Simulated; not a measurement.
A self-consistent single point of a (111) slab of BaF2 (cut from a parent of space group no. 225; 9 atoms in the cell) with the unnamed code.

Computed with PBE, PAW files (plane waves; the unnamed code).

```
CELL_PARAMETERS angstrom
      4.37091     0.00000     0.00000
      2.18546     3.78532     0.00000
      0.00000     0.00000    22.92211
ATOMIC_POSITIONS crystal
  Ba 0.00000 0.00000 0.34431
  Ba 0.33333 0.33333 0.50000
  Ba 0.66667 0.66667 0.65570
  F  0.66667 0.66667 0.30538
  F  0.33333 0.33333 0.38323
  F  0.00000 0.00000 0.46108
  F  0.66667 0.66667 0.53892
  F  0.33333 0.33333 0.61677
  F  0.00000 0.00000 0.69462
```

Reference input (self-consistent single point, DFT, PBE, plane waves, PAW files): basis.ecutwfc = 420 eV; kpoints.mp_grid.grid = 6 6 1; hamiltonian.xc = pbe; hamiltonian.pseudopotentials = {kind: paw} (the program's default PAW files); scf.occupations.method = fermi_dirac; scf.occupations.width = 0.01 eV. This run's input differs from it in these lines:

Unnamed-code input:
```diff
@@ -16,3 +16,3 @@
 basis:
-  ecutwfc: 420.0 eV
+  ecutwfc: 840.0 eV
 kpoints:
```

Output (repeated stretches shortened):

```
SCF iter   1: F=—  HF=-22723.155435 eV  |F-HF|=—  |Δ(HF+E_count)|=         —  Δρ=6.99e-2  dr2=1.97e1  ethr=3.10e-3  ⟨swp⟩=11.1  Hψ=1831  notcnv=0
all-band conjugate gradients solve this SCF's bands
preconditioner: auto → Resta (q_TF=auto, 2.068 Å⁻¹)
SCF iter   2: F=—  HF=-22717.718236 eV  |F-HF|=—  |Δ(HF+E_count)|=    5.44e0  Δρ=4.00e-2  dr2=2.56e0  ethr=3.10e-3  ⟨swp⟩=4.0  Hψ=794  notcnv=0  defer=35
   [... lines left out ...]
SCF iter   7: F=—  HF=-22717.185127 eV  |F-HF|=—  |Δ(HF+E_count)|=   1.04e-4  Δρ=1.02e-4  dr2=3.48e-5  ethr=5.18e-7  ⟨swp⟩=2.0  Hψ=433  notcnv=0  defer=31
SCF iter   8: F=—  HF=-22717.185086 eV  |F-HF|=—  |Δ(HF+E_count)|=   4.03e-5  Δρ=4.64e-5  dr2=4.99e-6  ethr=4.83e-8  ⟨swp⟩=2.0  Hψ=519  notcnv=0  defer=31
SCF iter   9: F=—  HF=-22717.185085 eV  |F-HF|=—  |Δ(HF+E_count)|=   9.29e-7  Δρ=9.80e-6  dr2=3.93e-7  ethr=6.94e-9  ⟨swp⟩=2.0  Hψ=512  notcnv=0  defer=31
SCF iter  10: F=-22717.185085 eV  HF=-22717.185085 eV  |F-HF|=4.39e-9  |Δ(HF+E_count)|=  1.16e-10  Δρ=1.33e-6  dr2=4.59e-9  ethr=1.39e-10  ⟨swp⟩=20.9  Hψ=2141  notcnv=0
SCF 1 converged in 10 iterations: F = -22717.185085 eV  dr2 = 4.59e-9
Free energy (F): -22717.185085 eV
Internal energy: -22717.185085 eV  (E = F + TS)
E sigma→0 (E₀):  -22717.185085 eV
Fermi energy:    0.782024 eV
--- Forces (eV/Å), atoms counted from 1 ---
  atom   1  Ba    -0.00000000    -0.00000000    -0.28689005
  atom   2  Ba     0.00000000     0.00000000     0.00000000
  atom   3  Ba    -0.00000000     0.00000000     0.28689005
  atom   4  F     -0.00000000     0.00000000     0.12744638
  atom   5  F      0.00000000    -0.00000000     0.08455207
  atom   6  F     -0.00000000     0.00000000    -0.09295224
  atom   7  F     -0.00000000    -0.00000000     0.09295224
  atom   8  F     -0.00000000     0.00000000    -0.08455207
  atom   9  F      0.00000000    -0.00000000    -0.12744638
--- Stress (GPa, compression-positive) ---
       -0.130141       0.000000       0.000000
        0.000000      -0.130141      -0.000000
        0.000000      -0.000000       0.263527
  P = ⅓ Tr σ = 0.0011 GPa (0.011 kbar)
  The stress holds the Pulay correction. Without it, at fixed plane waves, as pw.x and ABINIT print it: P = -0.0053 GPa
```

The run converged in 10 iterations. Against the reference run the free energy falls by 3.2 meV/atom, the largest force stays at 0.287 eV/Å and the gap on the mesh moves little (6.288 to 6.289 eV).

The starting cell has typed, rounded lattice constants, without a prior relaxation at this level. The slab is cut from that crystal, and its faces are unrelaxed. Its lattice was rescaled by up to half a per cent. Spin polarisation is off, though cut faces can carry moments; a gap of a slab can lie between surface states.
